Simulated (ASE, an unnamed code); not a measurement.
One thermal frame of TiCo (CsCl type), cell Ti27Co27, started from the crystal [in the CHGNet run: it stayed crystalline; mean temperature 295 K (target 300 K); density 6.59 g/cm³], 300 K, computed in the unnamed code (plane waves, PAW) at several levels on the same positions and k-sampling (one point, (1/4, 1/4, 1/4)); no spin polarisation or spin-orbit coupling.

The frame comes from MD with CHGNet (ASE). The base level is PBE (cutoff 420 eV), whose static pressure on this k-sampling is -0.7 GPa. On the run's last frame a denser k-mesh moved the forces by 0.045 eV/Å rms, the static pressure by 0.04 GPa and the free energy by -4 meV/atom, which is about how far such values are converged. CHGNet's forces on these frames are only 0.53 times the DFT ones, so the atoms are displaced more than DFT's own dynamics would at this temperature. That check is the base level's. Differences between levels on one k-sampling err less than the absolute values. Cutoffs of the other levels: 500 eV for r2SCAN, the files' default (420 eV for most) otherwise. Volume per atom 13.46 Å³.

```csv
level,static pressure less the base's (GPa),rms force change from the base (eV/Å),cost
PBE,0,0,(base)
r2SCAN,___,0.05,about 2.6 core-minutes (a rough figure)
PBEsol,___,___,about 30 core-seconds (a rough figure)
LDA,___,___,very roughly 30 core-seconds
```

### Question
Complete the blanks.

### Answer

- r2SCAN, static pressure less the base's (GPa): -3.9
- PBEsol, static pressure less the base's (GPa): -6.9
- PBEsol, rms force change from the base (eV/Å): 0.06
- LDA, static pressure less the base's (GPa): -12.6
- LDA, rms force change from the base (eV/Å): 0.13

The unnamed code is a quantum-chemistry and plane-wave program.
